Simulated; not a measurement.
Base system: BaHfO3 in the cubic perovskite structure (space group Pm-3m, No. 221; a = 4.206 Å). Axes: x, y, z lie along the cube axes.

Level of theory: DFT with PBE, PAW potentials and a 420 eV plane-wave cutoff, scalar-relativistic without spin-orbit coupling.

The change: the cell is compressed by 0.60 % along z with no lateral relaxation; the atoms relax in the strained cell.

Task: Predict the stress tensor and what it implies for the stiffness.

Result: Stress of the strained cell less that of the base (GPa, compression positive):
```
   0.48    0.00    0.00
   0.00    0.48    0.00
   0.00    0.00    1.91
```

Then −Δσ_ii/ε with ε = -0.0060 gives relaxed-ion elastic constants: C33 ≈ 318 GPa, C13 ≈ 80 GPa and C23 ≈ 80 GPa.

Stability against distortions was not tested.
